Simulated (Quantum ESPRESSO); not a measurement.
Quantum ESPRESSO run on CoIr (R-3m, 2 atoms in the cell): self-consistent single point

Computed with PBEsol, PSlibrary PAW (PBE) pseudopotentials (plane waves; Quantum ESPRESSO).

The input file:

```fortran
&control
  calculation = 'scf'
  outdir = './tmp/'
  pseudo_dir = './'
  tprnfor = .true.
  tstress = .true.
/
&system
  ibrav = 0
  nat = 2
  ntyp = 2
  ecutwfc = 50
  ecutrho = 500
  occupations = 'smearing'
  smearing = 'gaussian'
  degauss = 0.0099958
  nspin = 2
  starting_magnetization(1) = 0.333
  input_dft = 'pbesol'
/
&electrons
  conv_thr = 1.0e-11
  mixing_beta = 0.4
/
ATOMIC_SPECIES
Co    58.9332  Co.pbe-n-kjpaw_psl.1.0.0.UPF
Ir   192.2170  Ir.pbe-n-kjpaw_psl.1.0.0.UPF
CELL_PARAMETERS angstrom
   1.3242100000     0.7645330000     4.1647770000
  -1.3242100000     0.7645330000     4.1647770000
   0.0000000000    -1.5290660000     4.1647770000
ATOMIC_POSITIONS crystal
Co    0.0000000000    0.0000000000    0.0000000000
Ir    0.5000000000    0.5000000000    0.5000000000
K_POINTS automatic
12 12 12  0 0 0
```

Log, with long lists cut:

```
     file Co.pbe-n-kjpaw_psl.1.0.0.UPF: wavefunction(s)  4S 3D renormalized
     file Ir.pbe-n-kjpaw_psl.1.0.0.UPF: wavefunction(s)  6P 5D renormalized

     Message from routine setup:
     using ibrav=0 with symmetry is DISCOURAGED, use correct ibrav instead
     G-vector sticks info
     --------------------
     sticks:   dense  smooth     PW     G-vecs:    dense   smooth      PW
     Sum        1581     639    227                32175     8177    1731

     bravais-lattice index     =            0
     lattice parameter (alat)  =       8.3840  a.u.
     unit-cell volume          =     170.7233 (a.u.)^3
     number of atoms/cell      =            2
     number of atomic types    =            2
     number of electrons       =        18.00
     number of Kohn-Sham states=           13
     kinetic-energy cutoff     =      50.0000  Ry
     charge density cutoff     =     500.0000  Ry
     scf convergence threshold =      1.0E-11
     mixing beta               =       0.4000
     number of iterations used =            8  plain     mixing
     Exchange-correlation= PBESOL
                           (   1   4  10   8   0   0   0)

     crystal axes: (cart. coord. in units of alat)
               a(1) = (   0.298474   0.172324   0.938732 )
               a(2) = (  -0.298474   0.172324   0.938732 )
               a(3) = (   0.000000  -0.344648   0.938732 )

     reciprocal axes: (cart. coord. in units 2 pi/alat)
               b(1) = (  1.675187  0.967170  0.355089 )
               b(2) = ( -1.675187  0.967170  0.355089 )
               b(3) = (  0.000000 -1.934339  0.355089 )

     ./Co.pbe-n-kjpaw_psl.1.0.0.UPF
     Pseudo is Projector augmented-wave + core cor, Zval =  9.0
     Shape of augmentation charge: PSQ
     Using radial grid of 1193 points,  6 beta functions with:
     Q(r) pseudized with 0 coefficients

     ./Ir.pbe-n-kjpaw_psl.1.0.0.UPF
     Pseudo is Projector augmented-wave + core cor, Zval =  9.0
     Shape of augmentation charge: PSQ
     Using radial grid of 1277 points,  6 beta functions with:
     Q(r) pseudized with 0 coefficients

     atomic species   valence    mass     pseudopotential
     Co                9.00    58.93320     Co( 1.00)
     Ir                9.00   192.21700     Ir( 1.00)

     Starting magnetic structure
     atomic species   magnetization
     Co              0.333
     Ir              0.000

     12 Sym. Ops., with inversion, found

   Cartesian axes

     site n.     atom                  positions (alat units)
         1        Co     tau(   1) = (   0.0000000   0.0000000   0.0000000  )
         2        Ir     tau(   2) = (   0.0000000   0.0000000   1.4080979  )

     number of k points=   189  Gaussian smearing, width (Ry)=  0.0100

     Number of k-points >= 100: set verbosity='high' to print them.

     Dense  grid:    32175 G-vectors     FFT dimensions: (  60,  60,  60)

     Smooth grid:     8177 G-vectors     FFT dimensions: (  40,  40,  40)

     Initial potential from superposition of free atoms

     starting charge      17.9996, renormalised to      18.0000

     Self-consistent Calculation

     iteration #  1     ecut=    50.00 Ry     beta= 0.40
     Davidson diagonalization with overlap
     ethr =  1.00E-02,  avg # of iterations =  2.7

     total energy              =    -870.99933419 Ry
     estimated scf accuracy    <       0.41015540 Ry

     total magnetization       =     1.47 Bohr mag/cell
     absolute magnetization    =     1.47 Bohr mag/cell

     iteration #  2     ecut=    50.00 Ry     beta= 0.40
     Davidson diagonalization with overlap
     ethr =  2.28E-03,  avg # of iterations =  2.3

     total energy              =    -870.86193108 Ry
     estimated scf accuracy    <       6.26508007 Ry

     total magnetization       =     2.24 Bohr mag/cell
     absolute magnetization    =     2.26 Bohr mag/cell

     iteration #  3     ecut=    50.00 Ry     beta= 0.40
     Davidson diagonalization with overlap
     ethr =  2.28E-03,  avg # of iterations =  2.0

     total energy              =    -871.22131303 Ry
     estimated scf accuracy    <       0.04452057 Ry

     total magnetization       =     1.90 Bohr mag/cell
     absolute magnetization    =     1.93 Bohr mag/cell

   [... 13 blocks of this kind left out ...]

     iteration # 17     ecut=    50.00 Ry     beta= 0.40
     Davidson diagonalization with overlap
     c_bands:  1 eigenvalues not converged
     c_bands:  1 eigenvalues not converged
     ethr =  3.22E-12,  avg # of iterations =  2.0

     total energy              =    -871.23630978 Ry
     estimated scf accuracy    <          4.4E-11 Ry

     total magnetization       =     1.54 Bohr mag/cell
     absolute magnetization    =     1.65 Bohr mag/cell

     iteration # 18     ecut=    50.00 Ry     beta= 0.40
     Davidson diagonalization with overlap
     c_bands:  1 eigenvalues not converged
     c_bands:  1 eigenvalues not converged
     ethr =  2.42E-13,  avg # of iterations =  5.3

     Magnetic moment per site  (integrated on atomic sphere of radius R)
     atom   1 (R=0.240)  charge=  7.8089  magn=  1.4223
     atom   2 (R=0.240)  charge=  6.4573  magn=  0.1642

     End of self-consistent calculation

     Number of k-points >= 100: set verbosity='high' to print the bands.

     the Fermi energy is    16.5473 ev

!    total energy              =    -871.23630978 Ry
     estimated scf accuracy    <          4.9E-12 Ry
     smearing contrib. (-TS)   =      -0.00182963 Ry
     internal energy E=F+TS    =    -871.23448016 Ry

     The total energy is F=E-TS. E is the sum of the following terms:
     one-electron contribution =      18.45732300 Ry
     hartree contribution      =      16.15341687 Ry
     xc contribution           =     -55.77237388 Ry
     ewald contribution        =    -106.24762849 Ry
     one-center paw contrib.   =    -743.82521765 Ry

     total magnetization       =     1.54 Bohr mag/cell
     absolute magnetization    =     1.65 Bohr mag/cell

     convergence has been achieved in  18 iterations

     Forces acting on atoms (cartesian axes, Ry/au):

     atom    1 type  1   force =     0.00000000   -0.00000000   -0.00000000
     atom    2 type  2   force =     0.00000000   -0.00000000   -0.00000000

     Total force =     0.000000     Total SCF correction =     0.000000

          total   stress  (Ry/bohr**3)                   (kbar)     P=      -52.55
  -0.00036863  -0.00000000  -0.00000000          -54.23       -0.00       -0.00
   0.00000000  -0.00036863   0.00000000            0.00      -54.23        0.00
   0.00000000   0.00000000  -0.00033444            0.00        0.00      -49.20

   JOB DONE.
```

The run converged in 18 iterations.

The starting cell comes from a database of computed structures (which also holds hypothetical and non-ambient phases and stackings), without a prior relaxation at this level. Spin-orbit coupling is off. With one magnetic atom in the cell only a parallel order is possible. With a pressure of about -5 GPa the cell is away from its equilibrium volume at this level.

Cost on one core of a shared machine: roughly 3 min.
